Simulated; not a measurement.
Start of a relaxation of rock-salt TiN (0 0 1) on germanium (0 0 1) (film strained to the substrate, faces as cut), prepared with a machine-learned potential:

```xyz
36
Lattice="4.0729 0.0000 0.0034 0.0000 4.0729 0.0005 0.3658 1.7009 31.5568" Properties=species:S:1:pos:R:3 pbc="T T T"
Ge     4.0701     4.0717     2.5063
Ge     2.0340     4.1422     1.1196
Ge     2.0390     2.0352     5.3801
Ge     4.0761     2.0342     3.9402
Ge     4.0792     4.0746     8.2837
Ge     2.0437     4.0722     6.8315
Ge     2.0529     2.0379    11.1750
Ge     4.0900     2.0380     9.7300
Ge     4.0640     4.0749    14.0622
Ge     2.0321     4.0743    12.6225
Ge     1.9432     2.0390    16.8461
Ge     3.9956     2.0382    15.4794
N      2.4061     2.0386    21.6455
N      0.3740     4.0749    21.6234
N      0.3702     2.0393    19.5354
N      2.4264     4.0757    19.5200
N      2.4021     2.0375    26.0903
N      0.3655     4.0733    26.0929
N      0.3700     2.0405    23.8889
N      2.4081     4.0767    23.8894
N      2.4003     2.0362    30.4292
N      0.3636     4.0648    30.4837
N      0.3653     2.0352    28.3460
N      2.4017     4.0724    28.3608
Ti     0.3704     2.0384    21.6760
Ti     2.4095     4.0750    21.6721
Ti     2.4124     2.0392    19.3671
Ti     0.3896     4.0757    19.4457
Ti     0.3657     2.0369    26.0988
Ti     2.4021     4.0739    26.1039
Ti     2.4064     2.0401    23.8799
Ti     0.3713     4.0768    23.8739
Ti     0.3640     2.0320    30.5335
Ti     2.4001     4.0620    30.6225
Ti     2.4019     2.0353    28.2844
Ti     0.3653     4.0717    28.3181
```

Calculation: PBE (plane waves to 420 eV, PAW). Spin–orbit coupling is left out; the runs are not spin-polarised. Its k-point mesh 8×8×1, Fermi–Dirac width 0.05 eV.

Held fixed: cell quantities a, b, gamma; free forces relaxed under 0.04 eV/Å.

Problem. What does it relax into, and how much energy is released?

Solution. The energy falls by 1.104 eV, and the end has space group P1.

```xyz
36
Lattice="4.0729 -0.0003 -0.0204 -0.0002 4.0716 -0.1031 0.1804 0.8978 32.2126" Properties=species:S:1:pos:R:3 pbc="T T T"
Ge     4.1008     3.1056     2.7284
Ge     2.0569     3.0547     1.3091
Ge     2.0796     1.1463     5.6964
Ge     4.1087     1.1076     4.2445
Ge     4.1314     3.2593     8.5134
Ge     2.0876     3.2194     7.0811
Ge     2.1108     1.3021    11.4547
Ge     4.1397     1.2607    10.0016
Ge     4.1632     3.4144    14.2710
Ge     2.1192     3.3753    12.8392
Ge     2.1425     1.4628    17.2274
Ge     4.1716     1.4163    15.7870
N      2.1789     1.6014    22.1421
N      0.1423     3.6370    22.0825
N      0.1307     1.5452    19.9573
N      2.1681     3.5822    19.9647
N      2.2013     1.7137    26.4760
N      0.1648     3.7494    26.4220
N      0.1538     1.6585    24.3484
N      2.1901     3.6938    24.2741
N      2.2232     1.8257    30.7852
N      0.1870     3.8628    30.8127
N      0.1760     1.7708    28.6879
N      2.2124     3.8062    28.6077
Ti     0.1424     1.6014    22.1431
Ti     2.1790     3.6380    22.1105
Ti     2.1672     1.5447    19.9415
Ti     0.1319     3.5842    20.0318
Ti     0.1651     1.7154    26.5464
Ti     2.2013     3.7495    26.4249
Ti     2.1902     1.6581    24.3249
Ti     0.1534     3.6925    24.2244
Ti     0.1865     1.8238    30.7384
Ti     2.2235     3.8632    30.8086
Ti     2.2123     1.7697    28.6388
Ti     0.1759     3.8065    28.6271
```
